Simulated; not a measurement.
# GaSe: response to strain

Consider GaSe in the beta-GaS type structure (space group P6_3/mmc, No. 194; a = 3.769 Å, c = 15.964 Å; layered, stacked along the Cartesian z axis). Axes: x lies along a and z along c of the hexagonal cell.

Strains are applied to the cell and any free atomic positions relax; under biaxial strain the out-of-plane vector relaxes too; under stress the whole cell relaxes.

Method: PBE-D3(BJ), no spin-orbit coupling, earlier PAW set.

Notes on the quantities. pressure: mean of the normal stresses, compression positive; hole mass: principal values; electron mass: principal values.

```tsv
change	pressure	gap character	hole mass	electron mass	shortest interatomic distance
base	0.00 GPa	direct at Γ	0.082, 1.5, 1.5 mₑ (at Γ)	0.095, 0.12, 0.12 mₑ (at Γ)	2.444 Å
biaxial strain −2.15 %, plane normal [001], relaxed out of plane	1.75 GPa	indirect, Γ → M	0.10, 2.3, 2.3 mₑ (at Γ)	0.23, 0.45, 0.50 mₑ (at M)	2.440 Å
biaxial strain +0.48 %, plane normal [001], relaxed out of plane	-0.35 GPa	direct at Γ	0.076, 1.4, 1.4 mₑ (at Γ)	0.087, 0.12, 0.12 mₑ (at Γ)	2.445 Å
biaxial strain +0.69 %, plane normal [001], relaxed out of plane	-0.50 GPa	direct at Γ	0.073, 1.3, 1.3 mₑ (at Γ)	0.083, 0.12, 0.12 mₑ (at Γ)	2.445 Å
uniaxial strain ε_yy = +4.11 %	-1.53 GPa	direct at Γ	0.059, 1.1, 1.7 mₑ (at Γ)	0.065, 0.11, 0.12 mₑ (at Γ)	2.452 Å
uniaxial strain ε_yy = +5.94 %	-2.09 GPa	direct at Γ	0.045, 1.1, 2.2 mₑ (at Γ)	0.049, 0.10, 0.11 mₑ (at Γ)	2.456 Å
uniaxial stress, 5 GPa compression along x	–	indirect, Γ → S	–	0.22, 0.35, 0.50 mₑ (at S)	2.440 Å
```

Effective masses come from finite differences of ±0.01 Å⁻¹. Stability under load was not tested beyond the relaxation. k-point labels follow each cell's own Brillouin zone.
